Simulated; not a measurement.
Consider interstitial H in LaNbO4 (I4_1/a), charge state +1. The step: several atoms move together, H the farthest; the atom moves 2.13 Å along (-0.13, -0.05, 0.17) of the unit cell; the moving atom starts with neighbours O at 1.00, O at 1.80 Å and ends with O at 0.98, O at 2.11 Å. DFT values are from the program (plane-wave PAW, 420 eV unless said) in a cell of 96 host sites, spin-restricted, static, with no finite-size correction. The charge state is imposed; whether it is stable for some Fermi level was not computed. Sites that were not tried may lie lower. For the PBE band: the saddle point's order was not checked.

```
Level                                                              Forward barrier (eV)  Cost of the band or of the saddle's single point
-----------------------------------------------------------------  --------------------  ------------------------------------------------
PBE, the Γ point alone, band relaxed                                               0.43                      very roughly 50 core-minutes
PBE, a 2×2×2 k-point mesh shifted by half a step, same geometries                  0.43                       very roughly 7 core-minutes
r2SCAN at 500 eV, the Γ point alone, same geometries                               0.48                     very roughly 2.6 core-minutes
```

The program is a first-principles code.
